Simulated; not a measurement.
# Al2CdS4: transverse stress against strain

Al2CdS4 (I-4, 22.109 Å³/atom and stress up to 0.01 GPa in the relaxed cell, c along z) under a strain ε along c (axis z), the other axes held. PBEsol in a plane-wave DFT program (PAW, default set), 420 eV, 9×9×9 Γ-centred mesh, Fermi-Dirac smearing 0.05 eV; ions are relaxed, or left where forces stay under 0.02 eV/Å, within the symmetry of each cell. Stress is positive for a compressed cell.

Here s stands for strain and y for stress xx.

```csv
strain (%),stress xx (GPa)
-1.50,0.54
-0.75,0.26
0.00,0.00
0.75,-0.25
1.50,-0.49
3.00,?
```

Question: Using a straight line, estimate the missing y at s = 3.00 from the other rows, showing the fit.

Answer: Means: s 0, y 0.012. About the means, the sum of products is -1.9275 and the sum of squares of s is 5.6250; the slope is their ratio. Least squares gives y = 0.012 - 0.3427·s. Residuals (row less fit): 0.014, -0.009, -0.012, -0.005, 0.012; standard error 0.014 (degrees of freedom: 3). The slope gives the elastic constant C13 = 34.3 ± 0.6 GPa (± standard error of the fit, which holds the terms cut off). At the withheld row, y = 0.012 - 0.3427 × 3.00 = -1.016 GPa. The calculation gives -0.94 GPa, 0.076 GPa above the prediction (5.1 % of the range of y, the withheld row included). The row lies outside the fitted rows, so this is an extrapolation. From the scatter of the fitted rows alone, a prediction at this place has a standard error of 0.023 GPa, so the miss is 3.3 times that.

A polynomial of degree 2 through the 8 other runs of the series gives -0.93 there, so most of the miss is curvature that the fit leaves out. The relaxation started from a rounded cell (a = 5.55 Å, c = 10.3 Å); how the structure stands against other phases or cation orders wasn't checked. Rows are the converged runs of the series near zero and its far end; series whose fitted rows scatter by over a few per cent of the range, as at a crossing or softening among them, aren't shown in this form, nor equations of state whose B0' disagrees with the runs' pressures. Most that stay on the fit to the last digits aren't either.
